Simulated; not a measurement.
# Re, response to strain

The parent structure is Re in the hcp (Mg type) structure (space group P6_3/mmc, No. 194; a = 2.752 Å, c = 4.440 Å; relaxed with 0.1 eV smearing). Axes: x lies along a and z along c of the hexagonal cell.

Strains are applied to the cell and any free atomic positions relax.

Method: PBEsol (PAW, no spin-orbit coupling).

Candidates:
(a) tensor shear ε_xz = +0.29 %
(b) tensor shear ε_xz = +0.86 %
(c) tensor shear ε_xz = +1.43 %
(d) tensor shear ε_xz = +0.57 %

Notes on the quantities. energy relative to the base: free energy F.

Question: Order them by energy relative to the base, highest first.

Answer: (c) tensor shear ε_xz = +1.43 % (+6.4 meV/atom), (b) tensor shear ε_xz = +0.86 % (+2.3 meV/atom), (d) tensor shear ε_xz = +0.57 % (+1.0 meV/atom), (a) tensor shear ε_xz = +0.29 % (+0.3 meV/atom)

Whether these cells are dynamically stable was not tested. The final runs are not spin-polarised.
